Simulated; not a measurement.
## Response to strain in PbSe

The reference is PbSe in the rock salt structure (space group Fm-3m, No. 225; a = 6.218 Å). Axes: x, y, z lie along the cube axes.

Strains are applied to the cell and any free atomic positions relax; under biaxial strain the out-of-plane vector relaxes too.

All numbers come from PBE/PAW, scalar-relativistic without spin-orbit coupling.

Candidates:
(a) biaxial strain −0.50 %, plane normal [001], relaxed out of plane
(b) biaxial strain −1.50 %, plane normal [001], relaxed out of plane
(c) biaxial strain +2.00 %, plane normal [001], relaxed out of plane
(d) biaxial strain +1.50 %, plane normal [001], relaxed out of plane

### Question
Order them by out-of-plane strain, highest first.

### Answer
(b) biaxial strain −1.50 %, plane normal [001], relaxed out of plane (+0.32 %), (a) biaxial strain −0.50 %, plane normal [001], relaxed out of plane (+0.10 %), (d) biaxial strain +1.50 %, plane normal [001], relaxed out of plane (-0.32 %), (c) biaxial strain +2.00 %, plane normal [001], relaxed out of plane (-0.43 %)

Stability against distortions was not tested.
